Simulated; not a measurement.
**rock-salt ZrC (0 0 1) on alpha cristobalite (0 0 1) (film strained to the substrate, started from cuts of the bulks and a machine-learned relaxation; slabs Si16O28 and C20Zr20, which can lie off the formulas)**

A periodic stack without vacuum, rock-salt ZrC (0 0 1) on alpha cristobalite (0 0 1) (film strained to the substrate, started from cuts of the bulks and a machine-learned relaxation; slabs Si16O28 and C20Zr20, which can lie off the formulas): substrate slab Si16O28, film C20Zr20, surface cells [[-1, 1], [-1, -1]] and [[-3, -1], [-1, -2]], film strained by -3.5 and -3.5 %, outermost planes Si/Si and CZr/CZr as cut, which need not be the usual terminations and can put a slab off its formula.

The start was prepared with a machine-learned potential, and the result is one local minimum, with the in-plane cell held and forces under 0.04 eV/Å; the film can end far from its bulk form.

Level of theory: PBE (plane waves to 420 eV, PAW). No spin–orbit coupling; the runs are not spin-polarised; PBE gaps are too small against experiment. Its k-point mesh 4×4×1, Fermi–Dirac width 0.05 eV.

* **interface area**: 51.7 Å²
* **period**: 23.33 Å
* **heights between the nearest atoms of the two slabs at the two interfaces**: 1.63 and 1.74 Å
* **Si–Zr contacts across the interfaces within 1.22 times the sum of covalent radii**: 11, mean 2.97 Å
* **O–Zr contacts across the interfaces within 1.22 times the sum of covalent radii**: 5, mean 2.49 Å
* **C–Si contacts across the interfaces within 1.22 times the sum of covalent radii**: 4, mean 1.91 Å

```
CELL_PARAMETERS angstrom
      7.18866     0.00007     0.03107
      0.00026     7.18865    -0.00030
     -1.68708    -3.59104    23.32724
ATOMIC_POSITIONS crystal
  Si 0.33736 0.12656 0.17302
  Si 0.83355 0.58772 0.19510
  Si 0.92650 0.87301 0.04988
  Si 0.31029 0.50964 0.04451
  Si 0.56919 0.80430 0.11734
  Si 0.00723 0.30011 0.09804
  Si 0.58199 0.37563 0.26777
  Si 0.13876 0.88408 0.25564
  O  0.42747 0.30785 0.21559
  O  0.02094 0.70323 0.22208
  O  0.50115 0.01928 0.13663
  O  0.87679 0.41415 0.14520
  O  0.69897 0.79536 0.06218
  O  0.08470 0.46139 0.06129
  O  0.68879 0.73555 0.17102
  O  0.18299 0.20807 0.13031
  O  0.74421 0.50157 0.24701
  O  0.24724 0.97971 0.20952
  O  0.38665 0.66926 0.09912
  O  0.88304 0.12651 0.05879
  Si 0.40020 0.24437 0.47629
  Si 0.90703 0.74533 0.50908
  Si 0.85421 0.13955 0.33041
  Si 0.36249 0.67797 0.34819
  Si 0.66283 0.95519 0.41974
  Si 0.08866 0.44980 0.41270
  Si 0.54241 0.60800 0.56625
  Si 0.29467 0.96184 0.56433
  O  0.45613 0.44636 0.51467
  O  0.06763 0.88643 0.54725
  O  0.57878 0.16278 0.44186
  O  0.00338 0.57316 0.46874
  O  0.79896 0.98103 0.36926
  O  0.19018 0.59730 0.37881
  O  0.78162 0.87756 0.47205
  O  0.22806 0.28837 0.43228
  O  0.48086 0.50107 0.31957
  O  0.01142 0.04702 0.28910
  O  0.76817 0.64605 0.54982
  O  0.33984 0.08022 0.51231
  O  0.67197 0.19110 0.29127
  O  0.28834 0.80911 0.30155
  O  0.49532 0.80558 0.39759
  O  0.92604 0.33542 0.37026
  C  0.26152 0.47680 0.75281
  C  0.85878 0.67953 0.75539
  C  0.06215 0.07934 0.75411
  C  0.65756 0.28006 0.75200
  C  0.46042 0.88022 0.75624
  C  0.13837 0.72404 0.65614
  C  0.73861 0.93542 0.65563
  C  0.93793 0.32881 0.65394
  C  0.53788 0.52749 0.63824
  C  0.32996 0.11429 0.63620
  C  0.30381 0.58705 0.96990
  C  0.90406 0.79141 0.96694
  C  0.10843 0.17707 0.95619
  C  0.70690 0.38297 0.95846
  C  0.50455 0.98192 0.95847
  C  0.18323 0.82948 0.85989
  C  0.78322 0.03106 0.85795
  C  0.98397 0.43290 0.85926
  C  0.58255 0.63118 0.85880
  C  0.38305 0.23238 0.85667
  Zr 0.16104 0.78023 0.75716
  Zr 0.76080 0.98026 0.75676
  Zr 0.96076 0.38032 0.75621
  Zr 0.56204 0.58116 0.75863
  Zr 0.36027 0.18136 0.75846
  Zr 0.23447 0.43072 0.65559
  Zr 0.84505 0.63160 0.65610
  Zr 0.03199 0.02793 0.65551
  Zr 0.64237 0.22942 0.65511
  Zr 0.43903 0.83252 0.65930
  Zr 0.20744 0.88377 0.95808
  Zr 0.80640 0.08748 0.95814
  Zr 0.00201 0.47568 0.95802
  Zr 0.60884 0.68523 0.96317
  Zr 0.41029 0.27160 0.95666
  Zr 0.28347 0.53001 0.85866
  Zr 0.88283 0.73136 0.85789
  Zr 0.08222 0.13044 0.85712
  Zr 0.68342 0.33223 0.85789
  Zr 0.48468 0.92821 0.85813
```
